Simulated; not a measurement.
HF on the (0001) surface of corundum (every outer O closed by H; a constructed slab, bottom: 3 O), one in a cell of 20 Å², energies for each. Energies are against HF(g), without zero-point or thermal terms; each row is named by its start (#2, #3: further inequivalent places of a kind).

Host crystal: corundum, with a band gap (PBE, scalar-relativistic without spin-orbit coupling).

Method: PBE with D3(BJ) dispersion (plane waves to 420 eV, PAW).

Slab: 26 atoms counting the HF, 8.3 Å thick at the start with caps and adatoms under the adsorbate (thin: gaps and levels are the slab's own); k 5x5x1, smearing 0.01 eV, dipole-corrected; 11 atoms held, the rest relaxed; each run with such symmetry as its start has; no spin, no spin-orbit, no U.

A negative adsorption energy means that the adsorbate is more stable on the surface than in its reference. Starts that drift may end in the same place. Heights count from the host atoms within 0.3 Å of the top one. The nearest host atom and "bonded to" refer to the F atom and leave out contacts made by HF's own H; the nearest O is 2.43 to 2.59 Å from F, a hydrogen-bond distance.

| starting site | E_ads (eV) | height (Å) | nearest host atom (Å) | bonded to | change of the vacuum step (eV) | lateral drift (Å) |
|---|---|---|---|---|---|---|
| top H | -0.82 | 1.24 | H 1.90 | none within bonding distance | 2.72 | 1.4 |
| top H #2 | -0.69 | 1.31 | H 2.17 | none within bonding distance | 2.79 | 1.8 |
| top H #3 | -0.47 | 1.34 | H 1.78 | none within bonding distance | 2.96 | 1.5 |
